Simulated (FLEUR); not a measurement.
**Convergence study of the k-point mesh for ZnS (R3m, 2 atoms in the cell)**

```
CELL_PARAMETERS angstrom
      0.00000     2.71853     2.71853
      2.71853     0.00000     2.71853
      2.71853     2.71853     0.00000
ATOMIC_POSITIONS crystal
  Zn 0.00531 0.00531 0.00531
  S  0.25000 0.25000 0.25000
```

Level of theory: PBE, all-electron FLAPW (FLEUR), scalar-relativistic valence in FLEUR.

Base settings: Kmax = 4.1 1/bohr; GmaxXC = 14.3 1/bohr; xcFunctional = pbe; jspins = 1; l_soc = F; mode = hist; fermiSmearingEnergy = 0.00073499 Htr; mesh (inpgen div1-3) = 4 4 4; inpgen gamma flag = true; Gmax = 14.3 1/bohr.

Moved along: kpt_gamma.

Only quantities that move along the ladder and can be compared are tabulated.

Core times come from one kind of shared machine, to one figure; runs under 30 s give none.

The starting cell has typed, rounded lattice constants, without a prior relaxation at this level. Its lattice was rescaled by up to half a per cent. One atom was moved a little off its site on purpose. Values depend on the basis (sphere radii, cutoffs, local orbitals), which need not be converged.

Steps (kpt_div): 2 2 2; 3 3 3; 4 4 4; 5 5 5; 6 6 6; 7 7 7; 9 9 9; 10 10 10; 12 12 12; 15 15 15.

**Question.** What is the coarsest kpt_div that holds the forces within 0.005 eV/Å of the last step, with all finer ones?

**Answer.** 3 3 3, at about 0.06 of the last step's time; the step before is off by 0.009 eV/Å.

**Question.** What is the coarsest kpt_div that holds the free energy within 5 meV/atom of the last step, with all finer ones?

**Answer.** 6 6 6, at about 0.2 of the last step's time; the step before is off by 5.7 meV/atom.

| kpt_div | free energy less the last step's (meV/atom) | largest difference of a force vector from the last step's (eV/Å) | gap on the mesh (eV) | core time / last (rough) |
|---|---|---|---|---|
| 2 2 2 | 615.94 | 0.009 | 1.881 | – |
| 3 3 3 | 106.19 | 0.002 | 1.974 | 0.06 |
| 4 4 4 | 22.96 | 0.000 | 1.998 | 0.09 |
| 5 5 5 | 5.67 | 0.000 | 2.005 | 0.08 |
| 6 6 6 | 1.52 | 0.000 | 2.007 | 0.2 |
| 7 7 7 | 0.40 | 0.000 | 2.007 | 0.2 |
| 9 9 9 | 0.00 | 0.000 | 2.008 | 0.3 |
| 10 10 10 | 0.03 | 0.000 | 2.008 | 0.3 |
| 12 12 12 | -0.02 | 0.000 | 2.008 | 0.5 |
| 15 15 15 | 0.00 | 0.000 | 2.008 | 1 |
